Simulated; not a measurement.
## Worked example: self-consistent single point of As2Pt (Pa-3, 12 atoms in the cell) in the unnamed code

Computed with PBEsol, PAW files made with PBE (plane waves; the unnamed code).

The input file:

Unnamed-code input:
```yaml
# As2Pt
crystal:
  lattice:
    - [6.073240, 0.000000, 0.000000]
    - [0.000000, 6.073240, 0.000000]
    - [0.000000, 0.000000, 6.073240]
  atoms:
    - { symbol: As, position: [0.384090, 0.384090, 0.384090] }
    - { symbol: As, position: [0.615910, 0.615910, 0.615910] }
    - { symbol: As, position: [0.115910, 0.615910, 0.884090] }
    - { symbol: As, position: [0.884090, 0.384090, 0.115910] }
    - { symbol: As, position: [0.884090, 0.115910, 0.615910] }
    - { symbol: As, position: [0.115910, 0.884090, 0.384090] }
    - { symbol: As, position: [0.615910, 0.884090, 0.115910] }
    - { symbol: As, position: [0.384090, 0.115910, 0.884090] }
    - { symbol: Pt, position: [0.000000, 0.000000, 0.000000] }
    - { symbol: Pt, position: [0.500000, 0.000000, 0.500000] }
    - { symbol: Pt, position: [0.500000, 0.500000, 0.000000] }
    - { symbol: Pt, position: [0.000000, 0.500000, 0.500000] }
basis:
  ecutwfc: 420.0
kpoints:
  mp_grid:
    grid: [4, 4, 4]
hamiltonian:
  xc: pbesol
  pseudopotentials:
    paw: { folder: ./paw }
    kind: paw
scf:
  occupations:
    method: gaussian
    width: 0.1
output:
  forces: true
  eigenvalues: true
  stress: true
```

Output, abridged:

```
WARN dft: RAYON_NUM_THREADS=1 ignored (pool sized by the plan → 1); use --threads N
Pseudopotentials: kind: paw
Pseudopotential: As, paw, valence charge 15
Pseudopotential: Pt, paw, valence charge 18
Crystal: 12 atoms, lattice volume = 224.007 Å³
Basis set: ecut = 420 eV, 4385 PW (Γ), exchange–correlation on 90×90×90 points (8 copies of the dense FFT grid, shifted against one another)
Bands: 116, of which v1, the nominal top of the filled ones, is band 96 counted from 1 (95 counted from 0)
Symmetry: 24 space group operations
Space group: Pa-3 (ITA 205), of the structure as read, at distance tolerance 6.1e-5 Å
k-points: 11 of 64
PAW frozen core: As, regenerated for the run's functional, and the local potential with it
PAW frozen core: Pt, regenerated for the run's functional, and the local potential with it
Initial density: superposition of atomic densities (chi_scale 0.1, normalization cell, long waves kept (reshape's long-wave potential 0.00 eV rms))
Initial wavefunctions: pseudopotential atomic-orbital guess
Eigensolver: davidson
Functional: x = pbesol(κ = 0.804, μ = 0.12345679012345678), c = pbesol(β = 0.046)
SCF iter   1: F=—  HF=-88057.056209 eV  |F-HF|=—  |Δ(HF+E_count)|=         —  Δρ=9.46e-2  dr2=2.54e1  ethr=3.10e-3  ⟨swp⟩=5.5  Hψ=4171  notcnv=0  defer=2
all-band conjugate gradients solve this SCF's bands
preconditioner: auto → Resta (q_TF=auto, 2.659 Å⁻¹)
SCF iter   2: F=—  HF=-88053.151912 eV  |F-HF|=—  |Δ(HF+E_count)|=    3.90e0  Δρ=4.36e-2  dr2=5.28e0  ethr=3.10e-3  ⟨swp⟩=2.0  Hψ=1810  notcnv=0  defer=158
SCF iter   3: F=—  HF=-88052.202471 eV  |F-HF|=—  |Δ(HF+E_count)|=   9.49e-1  Δρ=6.53e-3  dr2=7.66e-2  ethr=2.75e-3  ⟨swp⟩=2.0  Hψ=1513  notcnv=0  defer=158
SCF iter   4: F=—  HF=-88052.191025 eV  |F-HF|=—  |Δ(HF+E_count)|=   1.14e-2  Δρ=8.77e-4  dr2=1.44e-3  ethr=3.99e-5  ⟨swp⟩=3.3  Hψ=2574  notcnv=0  defer=147
SCF iter   5: F=—  HF=-88052.189553 eV  |F-HF|=—  |Δ(HF+E_count)|=   1.47e-3  Δρ=4.42e-4  dr2=4.78e-4  ethr=7.52e-7  ⟨swp⟩=2.0  Hψ=2005  notcnv=0  defer=147
SCF iter   6: F=—  HF=-88052.189475 eV  |F-HF|=—  |Δ(HF+E_count)|=   7.86e-5  Δρ=1.51e-4  dr2=5.97e-5  ethr=2.49e-7  ⟨swp⟩=2.0  Hψ=2005  notcnv=0  defer=147
SCF iter   7: F=—  HF=-88052.189391 eV  |F-HF|=—  |Δ(HF+E_count)|=   8.35e-5  Δρ=2.94e-5  dr2=2.26e-6  ethr=3.11e-8  ⟨swp⟩=2.0  Hψ=1597  notcnv=0  defer=147
SCF iter   8: F=-88052.189392 eV  HF=-88052.189392 eV  |F-HF|=6.87e-9  |Δ(HF+E_count)|=   7.01e-7  Δρ=4.76e-6  dr2=5.06e-8  ethr=5.21e-11  ⟨swp⟩=9.5  Hψ=7353  notcnv=0
SCF 1 converged in 8 iterations: F = -88052.189392 eV  dr2 = 5.06e-8
SCF converged after 8 iterations
Free energy (F): -88052.189392 eV
Harris-Foulkes:  -88052.189392 eV  (|F-HF|=6.87e-9)
Internal energy: -88052.188374 eV  (E = F + TS)
E sigma→0 (E₀):  -88052.188883 eV
Entropy (-TS):   -0.001018 eV (-0.085 meV/atom)
Fermi energy:    13.593926 eV
--- Per-component energies (eV) ---
  E_band       = -2709.839035
  E_kinetic    = 3156.672801
  E_local      = -21957.097312  (includes V_loc(G=0)·N_el)
  E_nonlocal   = -2306.191025
  E_hartree    = 11133.486536
  E_xc         = -1483.951049
  E_vxc        = -1673.936350  (∫ρ·V_xc dr)
  E_paw        = -53157.553706  (= ΣΔE_a)
  E_vpaw       = -2196.255767  (= ΣTr[D̂ρ^β])
  E_aug_tail   = 0.004287  (compensation charges beyond the density's cutoff)
  E_ewald      = -23446.438472
  E_core_change = 8.879567  (= ΣΔE_core)
  E_smearing   = -0.001018  (= −TS)
  E_closure    = 0.000000  (closes the sum)
  Σ components = -88052.189392   (vs F -88052.189392, Δ=0.00e0)
--- Forces (eV/Å), atoms counted from 1 ---
  atom   1  As    -0.07288813    -0.07288813    -0.07288813
  atom   2  As     0.07288813     0.07288813     0.07288813
  atom   3  As     0.07288813     0.07288813    -0.07288813
  atom   4  As    -0.07288813    -0.07288813     0.07288813
  atom   5  As    -0.07288813     0.07288813     0.07288813
  atom   6  As     0.07288813    -0.07288813    -0.07288813
  atom   7  As     0.07288813    -0.07288813     0.07288813
  atom   8  As    -0.07288813     0.07288813    -0.07288813
  atom   9  Pt     0.00000000    -0.00000000     0.00000000
  atom  10  Pt     0.00000000    -0.00000000     0.00000000
  atom  11  Pt     0.00000000    -0.00000000     0.00000000
  atom  12  Pt     0.00000000    -0.00000000     0.00000000
  max |Σ_I F_I| component: 2.78e-17 eV/Å
--- Stress (GPa, compression-positive) ---
       -6.359726      -0.000000       0.000000
       -0.000000      -6.359726       0.000000
        0.000000       0.000000      -6.359726
  P = ⅓ Tr σ = -6.3597 GPa (-63.597 kbar)
  The stress holds the Pulay correction. Without it, at fixed plane waves, as pw.x and ABINIT print it: P = -6.4090 GPa
--- Band table (eV; the first three rows and the last of 11) ---
  k-point 0: bands = ["-85.4389", "-85.4389", "-85.4389", "-85.4389", "-39.5692", "-39.5692", "-39.5692", "-39.5685", "-39.5685", "-39.5682", "-39.5682", "-39.5682", "-39.4413", "-39.4411", "-39.4411", "-39.4411", "-22.1380", "-22.1380", "-22.1380", [...]
  k-point 1: bands = ["-85.4389", "-85.4389", "-85.4389", "-85.4389", "-39.5691", "-39.5691", "-39.5691", "-39.5686", "-39.5684", "-39.5683", "-39.5683", "-39.5682", "-39.4413", "-39.4412", "-39.4411", "-39.4411", "-22.1378", "-22.1378", "-22.1374", [...]
  k-point 2: bands = ["-85.4389", "-85.4389", "-85.4388", "-85.4388", "-39.5689", "-39.5689", "-39.5688", "-39.5688", "-39.5684", "-39.5684", "-39.5683", "-39.5683", "-39.4412", "-39.4412", "-39.4411", "-39.4411", "-22.1376", "-22.1376", "-22.1364", [...]
  k-point 10: bands = ["-85.4389", "-85.4389", "-85.4389", "-85.4389", "-39.5691", "-39.5691", "-39.5691", "-39.5691", "-39.5681", "-39.5681", "-39.5681", "-39.5681", "-39.4412", "-39.4412", "-39.4412", "-39.4412", "-22.1362", "-22.1362", [...]
```

The run converged in 8 iterations.

The starting cell comes from a database of computed structures (which also holds hypothetical and non-ambient phases and stackings), without a prior relaxation at this level. Its lattice was rescaled by a random factor within 2.5 % of one. Spin-orbit coupling is off. Spin polarisation is off. With a pressure of about -6 GPa the cell is away from its equilibrium volume at this level. The unnamed code's pressure includes its estimate of the finite-basis (Pulay) stress.
